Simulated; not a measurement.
The starting structures come from a database of crystals and need not be the phases stable at ambient conditions.

 Where the default PAW files enter, the runs use the earlier of the program's two default sets.

**Evanescent states of MgI2 (P-3m1, CdI2 type, not sure to be the ambient phase, 3 atoms a cell, 33.5 Å³ an atom) along the normal of (100)**

Level of theory: r2SCAN (plane waves, PAW).

The gap is the functional's own, uncorrected, and κ follows it; spin-orbit coupling is left out.

Energies count from the valence-band top; κ is the least over a 8×6 mesh across the current.

```json
[
 {"E (eV)": "0.10", "κ (1/Å)": "0.100", "where": "Γ"},
 {"E (eV)": "0.30", "κ (1/Å)": "0.148", "where": "Γ"},
 {"E (eV)": "0.50", "κ (1/Å)": "0.179", "where": "Γ"},
 {"E (eV)": "0.70", "κ (1/Å)": "0.201", "where": "Γ"},
 {"E (eV)": "0.90", "κ (1/Å)": "0.218", "where": "Γ"},
 {"E (eV)": "1.10", "κ (1/Å)": "0.230", "where": "Γ"},
 {"E (eV)": "1.30", "κ (1/Å)": "[?]", "where": "Γ"},
 {"E (eV)": "1.50", "κ (1/Å)": "[?]", "where": "Γ"},
 {"E (eV)": "1.70", "κ (1/Å)": "[?]", "where": "Γ"},
 {"E (eV)": "1.90", "κ (1/Å)": "[?]", "where": "Γ"},
 {"E (eV)": "2.10", "κ (1/Å)": "[?]", "where": "Γ"},
 {"E (eV)": "2.30", "κ (1/Å)": "[?]", "where": "Γ"},
 {"E (eV)": "2.50", "κ (1/Å)": "[?]", "where": "Γ"},
 {"E (eV)": "2.70", "κ (1/Å)": "[?]", "where": "Γ"},
 {"E (eV)": "2.90", "κ (1/Å)": "[?]", "where": "Γ"},
 {"E (eV)": "3.10", "κ (1/Å)": "[?]", "where": "Γ"},
 {"E (eV)": "3.30", "κ (1/Å)": "0.230", "where": "Γ"},
 {"E (eV)": "3.50", "κ (1/Å)": "0.211", "where": "off Γ"},
 {"E (eV)": "3.70", "κ (1/Å)": "0.180", "where": "off Γ"},
 {"E (eV)": "3.90", "κ (1/Å)": "0.137", "where": "off Γ"},
 {"E (eV)": "4.10", "κ (1/Å)": "0.058", "where": "off Γ"}
]
```

Question: What belongs in the gaps?

Answer: 
- 1.30, κ (1/Å): 0.240
- 1.50, κ (1/Å): 0.247
- 1.70, κ (1/Å): 0.252
- 1.90, κ (1/Å): 0.256
- 2.10, κ (1/Å): 0.257
- 2.30, κ (1/Å): 0.257
- 2.50, κ (1/Å): 0.255
- 2.70, κ (1/Å): 0.251
- 2.90, κ (1/Å): 0.246
- 3.10, κ (1/Å): 0.239
